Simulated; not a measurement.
Surface energy of the (111) surface of fcc Pd in its 1x1 cell, outermost plane spacing 2.28 Å in the ideal cut, worked from total energies, which count from the potentials' own zero.

Computed with PBE (plane waves to 420 eV, PAW).

Model: 5-atom slab, 9.1 Å thick at the start (thin: gaps and levels are the slab's own), 15x15x1 mesh, Fermi-Dirac 0.1 eV, dipole correction, all atoms relaxed; held to the start's symmetry, so lower structures may exist; no spin, no spin-orbit, no U.

```csv
quantity,value
"slab, Pd5",-34863.1393 eV
"bulk cell, Pd, on the slab's in-plane mesh",-6972.8559 eV
area of one face,6.735 Å²
```

What surface energy follows, as the mean over the slab's two faces?

the slab holds N = 5 bulk cells, so E(slab) − N·E(bulk) = 1.140 eV. Divided by 2A = 13.47 Å² this is 84.7 meV/Å², and with 1 eV/Å² = 16.02 J/m², γ = 1.36 J/m².
